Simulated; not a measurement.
3 layers of PtS2, started at antiparallel, no shift (PtS2 octahedral (1T); facing S atop S, which symmetry holds and which is mostly a maximum against sliding)

Values marked by level come from PBE+D3(BJ) (plane waves to 420 eV, PAW); PBE+D3(BJ) with spin-orbit coupling (plane waves to 420 eV, PAW). Geometries and values that name no level are of the first. Values not marked SOC have no spin–orbit coupling; PBE gaps are too small against experiment. Its k-point mesh 9×9×1, Fermi–Dirac width 0.01 eV. A dipole correction is on.

* **gap between facing atomic planes**: 3.52, 3.52 Å
* **step of the vacuum level across the stack (top less bottom)**: 0.00 eV
* **PBE gap over the mesh and listed points off it**: 1.30 eV, indirect (lowest direct gap 1.38 eV)
* **valence and conduction edges under the vacuum level of the lower face**: 6.01 and 4.71 eV
* **PBE+SOC gap at the same geometry**: 1.31 eV

```yaml
crystal:
  lattice:
    - [3.54132, 0.00000, 0.00000]
    - [-1.77066, 3.06688, 0.00000]
    - [0.00000, 0.00000, 31.58000]
  atoms:
    - { symbol: S, position: [0.66667, 0.33333, 0.27072] }
    - { symbol: Pt, position: [0.00000, 0.00000, 0.31008] }
    - { symbol: S, position: [0.33333, 0.66667, 0.34928] }
    - { symbol: S, position: [0.33333, 0.66667, 0.46077] }
    - { symbol: Pt, position: [0.00000, 0.00000, 0.49999] }
    - { symbol: S, position: [0.66667, 0.33333, 0.53922] }
    - { symbol: S, position: [0.66667, 0.33333, 0.65073] }
    - { symbol: Pt, position: [0.00000, 0.00000, 0.68993] }
    - { symbol: S, position: [0.33333, 0.66667, 0.72928] }
```
